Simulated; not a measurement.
# Mg3Sb2 with two functionals, Sb → Rh

The parent structure is Mg3Sb2 (space group P-3m1, No. 164; a = 4.596 Å, c = 7.272 Å).

(Cell as relaxed with PBE.)

Levels (PAW, earlier PAW set): PBE (420 eV, no SOC); r2SCAN (500 eV, no spin-orbit coupling).

Each level relaxes its own structure.

```tsv
base	PBE	r2SCAN
volume per atom	26.60 Å³	26.21 Å³
lattice parameter a	4.596 Å	4.569 Å
band gap	0.15 eV	0.61 eV
```

Modification: Rh takes the place of Sb on all its sites; the structure is relaxed again.

```csv
quantity,PBE,r2SCAN
band gap,zero,zero
shortest interatomic distance,2.631 Å,2.605 Å
c/a ratio,1.198,1.197
```

PBE's shortest interatomic distance lies 0.026 Å above r2SCAN's (1.0 %); the two agree on the band gap. Neither level is exact; r2SCAN is the comparison here, not a measurement.

Spin-orbit coupling, missing from the scalar runs, can matter with Sb. Stability against distortions was not tested. As relaxed here, Mg3Rh2 is a hypothetical phase, not in the database extracts checked. The final runs are not spin-polarised. Mg3Rh2 changed shape or symmetry markedly on relaxing and may have left the parent's structure type. The zero or small gap of Mg3Sb2 can change with the level of theory.
